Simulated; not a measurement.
We consider SiF4 (I-43m, No. 217, 5 atoms in the cell), described by r²SCAN-D4 (PAW).

Settings: plane-wave cutoff 560 eV, 10×10×10 k mesh, Fermi–Dirac smearing 0.01 eV, scalar-relativistic PAW data made under PBE.

Properties against volume:

```tsv
V (Å³/atom)	P (GPa)	direct gap at Γ (eV)	smallest gap on the k mesh (eV)
14.171	0.50	9.734	8.900
14.466	0.25	9.682	8.898
14.761	0.00	9.632	8.895
15.057	-0.16	9.589	8.897
15.352	-0.38	9.546	8.894
```

The fundamental gap (8.90 eV at the equilibrium volume, with added k points) lies elsewhere than Γ–Γ.

Note: the relaxation could not lower the start's symmetry, so the cell can be a saddle point above a distorted one.
